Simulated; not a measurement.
Structures of equal composition on the (111)A surface of zinc-blende InP (In plane on top): 2x2 cell from a buckled start; relaxed from the ideal In-terminated 1x1. The slabs share one bottom face, and each structure is named by its start. These are constructed structures in small cells; real faces may alloy, dewet or reconstruct in larger ones, and not all known structures of the face are among them. Slabs of about 14 Å with all that they carry, Fermi-Dirac smearing of 0.025 eV. Bottom of the slabs: H caps. Relaxed from the named starts with such symmetry as they have, on meshes of like density; energies extrapolated to zero smearing; no spin-orbit coupling, no U. Spin-polarised runs, if any, are marked in brackets, and their order is one that fits the cell; the others ran without spin. Where a second, spin-polarised start was run, the lower counts.

Host crystal: zinc-blende InP, with a band gap (PBE, scalar-relativistic without spin-orbit coupling).

Method: r2SCAN, at the PBE geometry (plane waves to 500 eV, PAW).

Task: Put the candidates in order of energy per 1x1 cell, lowest first, for r2SCAN, at the PBE geometry.

Result: 2x2 cell from a buckled start (0.000 eV [spin, 1.0 μB a cell], gap 0.25 eV on the mesh), relaxed from the ideal In-terminated 1x1 (0.054 eV (like top atoms buckled by 1.6 Å) [spin start, no net moment], no gap over 0.04 eV on the mesh)
